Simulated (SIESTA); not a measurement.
Worked example: relaxation of cell and atoms of MnCuO₂ (C2/m, 4 atoms in the cell) in SIESTA.

Method: GGA PBEsol, numerical atomic orbitals DZP, PseudoDojo PBEsol standard norm-conserving potentials (rewritten from UPF to PSML) run with SIESTA.

```
MnCuO2
1.0
    2.78762    -1.44639     0.00000
    2.78762     1.44639     0.00000
   -1.41823     0.00000     5.70080
Mn Cu O
1 1 2
Cartesian
  0.00000   0.00000   0.00000
  2.07850   0.00000   2.85040
  2.15450   0.00000   4.67482
  2.00251   0.00000   1.02597
```
Moments meant for the start (each program seeds them in its own way; μB, in the order of the atoms Mn Cu O O): 4.0 0.0 0.0 0.0.

Reference input (self-consistent single point, DFT, GGA PBEsol, numerical atomic orbitals DZP, PseudoDojo PBEsol standard norm-conserving potentials (rewritten from UPF to PSML)): XC.functional = GGA; XC.authors = PBEsol; potentials = PseudoDojo PBEsol standard; PAO.BasisSize = DZP; PAO.EnergyShift = 0.005 Ry; MeshCutoff = 350 Ry; kgrid.MonkhorstPack = 7 7 3; OccupationFunction = MP; OccupationMPOrder = 0; ElectronicTemperature = 136 meV; Spin = polarized; DM.InitSpin = [1 +4.00, 2 +0.00, 3 +0.00, 4 +0.00]. This run's input differs from it in these lines:

```diff
@@ -52,2 +52,7 @@
 Diag.ParallelOverK           true
+MD.TypeOfRun                 Broyden
+MD.Steps                     40
+MD.MaxForceTol               0.02 eV/Ang
+MD.VariableCell              true
+MD.MaxStressTol              0.05 GPa
 WriteForces                  true
```

Output, abridged:

```
        iscf     Eharris(eV)        E_KS(eV)     FreeEng(eV)     dDmax    Ef(eV) dHmax(eV)
   scf:    1    -8040.257472    -8691.255364    -8691.327748  1.172768 -0.118264119.584537
     spin moment: {S} , |S| = {        0.0        0.0    1.94748 }     1.94748
   scf:    2    -8406.936861    -8885.172478    -8885.195231  1.247266  0.523522 71.505994
     spin moment: {S} , |S| = {        0.0        0.0    1.55337 }     1.55337
   scf:    3    -9054.758764    -8989.338618    -8989.359992  0.800511 -1.890004 29.865098
     spin moment: {S} , |S| = {        0.0        0.0    3.02842 }     3.02842
   [... lines left out ...]
     spin moment: {S} , |S| = {        0.0        0.0    3.99848 }     3.99848
   scf:   16    -9011.145000    -9011.145001    -9011.147835  0.000120 -3.512511  0.003846
     spin moment: {S} , |S| = {        0.0        0.0    3.99846 }     3.99846
   scf:   17    -9011.145002    -9011.145001    -9011.147835  0.000028 -3.512361  0.000609
     spin moment: {S} , |S| = {        0.0        0.0    3.99846 }     3.99846
   scf:   18    -9011.145002    -9011.145002    -9011.147835  0.000007 -3.512344  0.000209
     spin moment: {S} , |S| = {        0.0        0.0    3.99847 }     3.99847
SCF Convergence by DM+H criterion
max |DM_out - DM_in|         :     0.0000065132
max |H_out - H_in|      (eV) :     0.0002089676
SCF cycle converged after 18 iterations

Using DM_out to compute the final energy and forces

siesta: E_KS(eV) =            -9011.1450

siesta: E_KS - E_eggbox =     -9011.1450

siesta: Atomic forces (eV/Ang):
     1   -0.000000    0.000000   -0.000000
   [... lines left out ...]
siesta: Pressure (static):        -12.44953910  kBar
siesta: Pressure (total):        -12.44953910  kBar
No target stress found, assuming hydrostatic MD.TargetPressure.
Target stress (kBar)
   [... lines left out, up to the last geometries ...]
outcell: Cell volume (Ang**3)        :     44.7977
        iscf     Eharris(eV)        E_KS(eV)     FreeEng(eV)     dDmax    Ef(eV) dHmax(eV)
siesta: Pressure (static):          0.89608850  kBar
siesta: Pressure (total):          0.89608850  kBar
outcell: Cell volume (Ang**3)        :     44.7977
siesta: FreeEng =     -9011.166771
   [... lines left out ...]
              0.079   0.883   0.897   0.799   0.889   0.879   0.092   0.084

              0.053   0.089   0.094

Species: O
Atom  Qatom  Qorb
               2s      2s      2py     2pz     2px     2py     2pz     2px
               3Pdxy   3Pdyz   3Pdz2   3Pdxz   3Pdx2-y2
   3  3.362   0.919  -0.020   0.915   0.968   0.915  -0.095  -0.156  -0.103
              0.003   0.005   0.004   0.005   0.002
   4  3.362   0.919  -0.020   0.915   0.968   0.915  -0.095  -0.156  -0.103
              0.003   0.005   0.004   0.005   0.002

mulliken: Qtot =       21.008

Mulliken Atomic Populations:
Atom #   charge [q] valence [e]      Sz [e]  Species
     1     1.207148   13.792852    3.854795  Mn
     2     0.319809   18.680191    0.050532  Cu
     3    -0.763477    6.763477    0.039761  O
     4    -0.763480    6.763480    0.039761  O
 Total    -0.000000                3.984850
```

The relaxation ended unconverged at its limit of 40 steps: the largest force was still 0.057 eV/Å and the largest stress component 0.60 GPa, both above their thresholds, though the mean pressure was already small. The last cell and energy are therefore not those of a relaxed structure. With one Mn in the cell, the order is ferromagnetic; the real compound is an antiferromagnet at low temperature, which this cell can't hold. 

The starting cell comes from a database of computed structures (which also holds hypothetical and non-ambient phases and stackings), without a prior relaxation at this level. Values carry the incompleteness of an atom-centred basis.

Cost on one core of a shared machine: roughly 10 min.
